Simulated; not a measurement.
ZnS: element substitutions

The reference is ZnS in the zinc blende structure (space group F-43m, No. 216; a = 5.357 Å).

Each row replaces one element on all its sites; cell and atoms are relaxed.

Levels (PAW): PBEsol (420 eV, spin-orbit coupling left out); r2SCAN (500 eV, spin-orbit coupling left out); PBEsol+SOC (420 eV, noncollinear with spin-orbit coupling); HSE06 (420 eV, no spin-orbit coupling); HSE06+SOC (420 eV, with spin-orbit coupling).

Band gaps by level, all at the geometries relaxed with PBEsol:

```csv
case,PBEsol,r2SCAN,PBEsol+SOC,HSE06,HSE06+SOC
base,2.09 eV,2.79 eV,2.07 eV,3.46 eV,3.43 eV
Zn → Cd,1.01 eV,1.61 eV,1.00 eV,2.17 eV,2.15 eV
S → Cl,zero,zero,zero,–,–
S → Se,1.24 eV,1.94 eV,1.11 eV,2.50 eV,2.35 eV
```

Higher levels are single points at the geometry relaxed with the first level. The hybrid gap comes from the SCF mesh plus the semilocal run's edge points and a few special points and is an upper bound. Differences between runs with and without spin-orbit coupling are approximate. Zinc blende ZnSe and CdS are known phases, while zinc blende ZnCl is hypothetical. Each substituted structure was relaxed in the symmetry of its start and not tested for stability. A cell with an odd electron count was run without spin polarisation.
